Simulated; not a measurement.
BAs under a change: biaxial strain +2.00 %, plane normal [001], relaxed out of plane

Start from BAs in the zinc blende structure (space group F-43m, No. 216; a = 4.7679 Å). Axes: x, y, z lie along the cube axes.

It is then changed as follows: tensile biaxial strain of 2.00 % in the plane normal to [001], as in epitaxy on a mismatched substrate; the out-of-plane cell vector and the atoms relax.

Level of theory: DFT with PBEsol, PAW potentials and a 420 eV plane-wave cutoff, without spin-orbit coupling. Γ-centred 12×12×12 mesh, Fermi–Dirac width 0.05 eV.

| quantity | base | changed | shift |
|---|---|---|---|
| volume per atom | 13.55 Å³ | 13.95 Å³ | +0.40 Å³ |
| space group | F-43m (No. 216) | I-4m2 (No. 119) | – |
| shortest interatomic distance | 2.065 Å | 2.085 Å | +0.0206 Å |
| energy relative to the base (free energy F) | 0 meV/atom | +10 meV/atom | +10 meV/atom |
| pressure (mean of the normal stresses, compression positive) | 0.00 GPa | -3.86 GPa | -3.86 GPa |
| band gap | 1.08 eV | 0.67 eV | -0.41 eV |
| gap character | – | indirect, Γ → Γ–M (78 % along) | – |
| electron mass | 1.1 mₑ along k, 0.21 mₑ across (off the special points) | 1.1 mₑ along k, 0.21 mₑ across (off the special points) | – |
| hole mass | – | 0.21 mₑ (at Γ) | – |
| valence-band top at Γ (three highest levels, from the VBM) | 0.00, 0.00, 0.00 eV | 0.00, -0.28, -0.28 eV | – |
| out-of-plane strain | – | -1.04 % | – |
| ratio −ε⊥/ε∥ | – | 0.52 | – |
| mean in-plane stress (compression positive) | – | -5.8 GPa | – |

Final structure (turned so that z lies along the plane normal):

```xyz
2
Lattice="3.4388 0.0000 0.0000 0.0000 3.4388 0.0000 1.7194 -1.7194 2.3591" Properties=species:S:1:pos:R:3 pbc="T T T"
B      0.0000     0.0000     0.0000
As     3.4388     1.7194     1.1795
```

Effective masses come from finite differences of ±0.01 Å⁻¹. Along k means along the line from Γ to the band edge. No phonon test of stability was made. k-point labels follow each cell's own Brillouin zone.
